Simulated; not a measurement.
The (100) surface of zinc-blende InP in its 1x1 cell (cut with top plane In, bottom plane In), relaxed from an ideal cut (the real face may reconstruct), outermost plane spacing 1.49 Å in the ideal cut (one of several cuts of this face), with 1 In a cell over the bulk's ratio

Calculation: PBE (plane waves to 420 eV, PAW).

Slab: 9 atoms, In5P4, 11.9 Å thick at the start; k 6x6x1, smearing 0.025 eV, dipole-corrected; all atoms relaxed; symmetry of the start imposed; spin-polarised from one start with parallel moments (other orders not tried), ending with about 0.8 μB a cell, a value that depends on the mesh; orders that need a larger cell were not tried, no spin-orbit, no U. The slab shows no gap on its mesh.

```yaml
work_function_of_the_top_face: 4.56 eV
ionisation potential (bulk valence edge below the top vacuum level): 4.76 eV
energy_released_by_relaxation: 0.082 eV
cost: about 11 core-minutes (a rough figure)
```
